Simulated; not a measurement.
Consider a 12-atom supercell of Ag in the fcc (Cu type) structure (space group Fm-3m, No. 225; a = 4.149 Å) at its relaxed geometry.

(Cell as relaxed with PBE.)

Levels (PAW): PBE (420 eV, scalar-relativistic without spin-orbit coupling); r2SCAN (500 eV, spin-orbit coupling left out).

Each level relaxes its own structure.

Perturbation: one Ag atom is replaced by Cr, atoms relaxed at fixed cell, starting from a slightly rattled geometry.

```csv
quantity,PBE,r2SCAN
pressure,-0.6 GPa,-0.3 GPa
largest displacement of a host atom from its site in the perfect cell,0.01 Å,0.01 Å
```

PBE's pressure lies 0.3 GPa below r2SCAN's; the two agree on the largest displacement of a host atom from its site in the perfect cell. Neither level is exact; r2SCAN is the comparison here, not a measurement.

The magnetic state is the one reached from the starting moments; the real material's order can differ, and small cells can't hold many antiferromagnetic ones. The cell is small, so the values are those of an ordered compound at a high defect concentration; dilute-limit values will differ.
